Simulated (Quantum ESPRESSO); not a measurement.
Quantum ESPRESSO 7.5 runs on several systems. Levels: (1) DFT, PBE, plane waves, SSSP 1.1.2 efficiency PBE; (2) DFT, PBE, plane waves, PseudoDojo 0.5 standard norm-conserving PBE (local tails restored to the Coulomb form). Common settings: task = scf, occupations = smearing, smearing = mv, degauss = 0.02 Ry, tprnfor = true, tstress = false, diagonalization = david (default), mixing_mode = plain (default), mixing_beta = 0.7 (default), mixing_ndim = 8 (default).

One run each, counts alone.

| no. | system | kind | level | k_points | ecutwfc | ecutrho | conv_thr | -nk | cell edges (Å) | k-points computed | bands | electrons | layout | SCF iterations |
|---|---|---|---|---|---|---|---|---|---|---|---|---|---|---|
| 1 | W(110) slab of 6 layers, 1x1 (W6), unrelaxed, 6 atoms | metal, slab or sheet | (1) | 6×6×1 | 45 Ry | 360 Ry | 6e-09 Ry | 8 | 3.2×2.7×23.2, vacuum 12 | 13 | 50 | 84 | 8 ranks | 17 |
| 2 | Al(100) slab of 13 layers, 1x1 (Al13), unrelaxed, 13 atoms | metal, slab or sheet | (2) | 9×9×1 | 40 Ry | 160 Ry | 1.3e-08 Ry | 8 | 2.9×2.9×40.3, vacuum 16 | 15 | 24 | 39 | 8 ranks | 26 |
| 3 | Au(111) slab of 5 layers, 1x1 (Au5), unrelaxed, 5 atoms | metal, slab or sheet | (2) | 5×5×1 | 76 Ry | 304 Ry | 5e-09 Ry | 2 | 2.9×2.9×25.4, vacuum 16 | 5 | 58 | 95 | 8 ranks | 11 |
| 4 | Al(100) slab of 4 layers, 1x1, atoms displaced, unrelaxed, 4 atoms | metal, slab or sheet | (2) | 10×10×1 | 40 Ry | 160 Ry | 4e-09 Ry | 8 | 2.9×2.9×30.1, vacuum 24 | 52 | 10 | 12 | 8 ranks | 11 |
| 5 | Pt(111) slab of 8 layers, 1x1 (Pt8), unrelaxed, 8 atoms | metal, slab or sheet | (1) | 6×6×1 | 45 Ry | 360 Ry | 8e-09 Ry | 4 | 2.8×2.8×27.9, vacuum 12 | 7 | 77 | 128 | 8 ranks | 19 |
| 6 | Cu(100) slab of 5 layers, 1x1, atoms displaced (Cu5), unrelaxed, 5 atoms | metal, slab or sheet | (1) | 5×5×1 | 45 Ry | 360 Ry | 5e-09 Ry | 8 | 2.6×2.6×19.2, vacuum 12 | 13 | 58 | 95 | 8 ranks | 28 |
| 7 | Al(100) slab of 7 layers, 1x1, atoms displaced (Al7), unrelaxed, 7 atoms | metal, slab or sheet | (1) | 6×6×1 | 45 Ry | 360 Ry | 7e-09 Ry | 8 | 2.9×2.9×28.1, vacuum 16 | 20 | 15 | 21 | 8 ranks | 20 |
| 8 | Al(111) slab of 8 layers, 1x1 (Al8), unrelaxed, 8 atoms | metal, slab or sheet | (2) | 14×14×1 | 40 Ry | 160 Ry | 8e-09 Ry | 8 | 2.9×2.9×40.4, vacuum 24 | 24 | 16 | 24 | 8 ranks | 27 |

Changes, each made alone in every run:
A. mixing_mode: plain (default) → local-TF
B. mixing_beta: 0.7 (default) → 1
C. mixing_mode: plain (default) → TF; mixing_beta: 0.7 (default) → 0.4

**Question.** Predict, system by system, whether each change lowers, keeps or raises the SCF iterations (bar: a quarter, and three at the least).

**Answer.** 
- A helps for 5, 6 and costs for 4; within the bar: 1, 2, 3, 7, 8. Ratios by kind (metal, slab or sheet: 0.68 to 1.5).
- B helps for no system and costs for 4, 6; within the bar: 1, 2, 3, 5, 7, 8. Ratios by kind (metal, slab or sheet: 0.81 to 1.5).
- C helps for no system and costs for 1, 2, 3, 4, 5, 7, 8; within the bar: 6. Ratios by kind (metal, slab or sheet: 1.2 to 3.3).

| no. | before | A (ratio) | B (ratio) | C (ratio) |
|---|---|---|---|---|
| 1 | 17 | 13 (0.76) | 16 (0.94) | 27 (1.6) |
| 2 | 26 | 30 (1.2) | 24 (0.92) | 33 (1.3) |
| 3 | 11 | 12 (1.1) | 13 (1.2) | 28 (2.5) |
| 4 | 11 | 16 (1.5) | 16 (1.5) | 36 (3.3) |
| 5 | 19 | 14 (0.74) | 20 (1.1) | 30 (1.6) |
| 6 | 28 | 19 (0.68) | 41 (1.5) | 35 (1.2) |
| 7 | 20 | 16 (0.80) | 21 (1.1) | 30 (1.5) |
| 8 | 27 | 27 (1.0) | 22 (0.81) | 40 (1.5) |

Pairs with a ratio agree in their result (bars such as 1.0 meV/atom in energy, 10 meV/Å in forces (largest component)).
